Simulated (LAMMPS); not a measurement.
Melts of Cu (fcc) with 75 % of Cu sites Ni cooled to 300 K at several rates.

Model: classical MD, pair style eam/alloy, file CuNi.eam.alloy (LAMMPS).

| cooling rate (K/s) | state | density | coordination number of Cu by Ni | rough cost |
|---|---|---|---|---|
| 1e+12 | crystallised | 8.64 g/cm³ (one sample) | 9.3 (counted to 3.06 Å) | 70 core-minutes |
| 1e+13 | glass | 8.47 g/cm³ (one sample) | 10.4 (counted to 3.30 Å) | 15 core-minutes |
| 1e+14 | glass | 8.46 g/cm³ (one sample) | 10.2 (counted to 3.34 Å) | 4 core-minutes |

Costs are rough and include melting and analysis.

Caution (row 1e+12): the cell keeps the atom count and shape of the starting crystal, which eases freezing.
